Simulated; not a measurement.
Results of r²SCAN+rVV10 (PAW) for L1₀ (CuAu-type) FePd.

Run with plane-wave cutoff 560 eV, 20×20×16 k mesh (along the axes of the cell as run), Fermi–Dirac smearing 0.05 eV, spin-polarised with parallel moments, scalar-relativistic PAW data made under PBE.

Cell (relaxed at this level):

```yaml
crystal:
  lattice:
    - [2.69492, 0.00000, 0.00000]
    - [0.00000, 2.69492, 0.00000]
    - [0.00000, 0.00000, 3.72549]
  atoms:
    - { symbol: Fe, position: [0.00000, 0.00000, 0.00000], spin: 3.0 }
    - { symbol: Pd, position: [0.50000, 0.50000, 0.50000] }
```

Problem. Predict the bulk modulus B0, magnetic moment (largest site, within a sphere) and pressure derivative B′ of the bulk modulus.

Solution. 
bulk modulus B0: 184 GPa
magnetic moment (largest site, within a sphere): 3.25 μB
pressure derivative B′ of the bulk modulus: 5.0

The run finds no gap.

Note: the bulk modulus comes from volumes at which shape and atoms were relaxed.

Spins in the cell block are starting values.

Moments are spin moments.

The computed numbers hold no vibrational or temperature effects.

Computing time: around 30 core-minutes (rough).

The program is a first-principles code.
